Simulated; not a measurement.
**(Si,Ge): Ge$_{22}$Si$_{5}$**

A 54-atom cell of (Si,Ge) started in the diamond structure, site fractions Si 0.185, Ge 0.815, short-range order -0.04 among the nearest mixed sites of the first mixed sublattice (0 is random, a negative value favours unlike neighbours), space group P1 at the end.

The mixing enthalpy is taken against the end members in the diamond type, relaxed in the same cell and mesh.

Computed with PBE (plane waves to 420 eV, PAW). Scalar-relativistic, without spin–orbit coupling; PBE gaps are too small against experiment. Its k-point mesh 2×2×2 shifted by 0.5, 0.5, 0.5, Fermi–Dirac width 0.01 eV.

* **volume per atom**: 23.13 Å³
* **Ge–Ge bonds (within 1.22 times the sum of covalent radii)**: 2.484 Å on average, from 2.465 to 2.501 (71)
* **Ge–Si bonds (within 1.22 times the sum of covalent radii)**: 2.440 Å on average, from 2.426 to 2.460 (34)
* **Si–Si bonds (within 1.22 times the sum of covalent radii)**: 2.396 Å on average, from 2.391 to 2.400 (3)
* **mixing enthalpy per site of the mixed sublattice**: 12 meV
* **departure of the mean lattice parameter from Vegard's line**: under 0.15 %, inside the noise of the relaxations
* **PBE gap over the mesh and listed points off it**: 0.16 eV

```
CELL_PARAMETERS angstrom
     -0.02306     8.53661     8.53570
      8.53623    -0.02276     8.53539
      8.53615     8.53622    -0.02268
ATOMIC_POSITIONS crystal
  Ge 0.99928 0.00118 0.99933
  Ge 0.00182 0.99572 0.33488
  Ge 0.99980 0.99989 0.66670
  Si 0.99991 0.33456 0.99864
  Ge 0.00109 0.33274 0.33260
  Si 0.00005 0.33372 0.66715
  Ge 0.99939 0.66600 0.99939
  Ge 0.00147 0.66743 0.33597
  Si 0.00063 0.66684 0.66369
  Ge 0.33380 0.00049 0.00035
  Si 0.33649 0.99768 0.33485
  Ge 0.33407 0.00189 0.66169
  Si 0.33338 0.33190 0.00041
  Ge 0.33401 0.32829 0.33468
  Ge 0.33165 0.33380 0.66771
  Ge 0.33391 0.66592 0.00001
  Ge 0.33049 0.67004 0.33624
  Ge 0.33406 0.66812 0.66229
  Si 0.66528 0.99995 0.00039
  Ge 0.66159 0.00128 0.33418
  Ge 0.66713 0.99878 0.66776
  Ge 0.66721 0.33313 0.99925
  Ge 0.66726 0.33387 0.33198
  Ge 0.66651 0.33263 0.66793
  Si 0.66798 0.66662 0.99913
  Ge 0.66179 0.66923 0.33347
  Ge 0.66764 0.66609 0.66716
  Ge 0.08183 0.08709 0.08272
  Ge 0.08862 0.08097 0.41557
  Ge 0.08262 0.08755 0.74814
  Ge 0.08633 0.41389 0.08045
  Ge 0.08260 0.41528 0.42104
  Ge 0.07932 0.41874 0.75076
  Ge 0.08353 0.75020 0.08397
  Si 0.08254 0.74880 0.42102
  Ge 0.08259 0.74867 0.74754
  Ge 0.41826 0.08419 0.08584
  Si 0.41525 0.08129 0.41540
  Ge 0.41675 0.08342 0.74938
  Ge 0.41523 0.41466 0.08247
  Ge 0.41623 0.41730 0.41673
  Ge 0.41539 0.41605 0.75367
  Ge 0.42049 0.74861 0.08319
  Si 0.41501 0.75473 0.41550
  Ge 0.41654 0.75068 0.74906
  Ge 0.74800 0.08181 0.08261
  Ge 0.75007 0.08284 0.41674
  Ge 0.74860 0.08211 0.75432
  Ge 0.75301 0.41962 0.08056
  Ge 0.74932 0.41731 0.41692
  Ge 0.75443 0.41535 0.74859
  Ge 0.74664 0.75294 0.08111
  Ge 0.74955 0.75073 0.41675
  Ge 0.75357 0.74741 0.75213
```
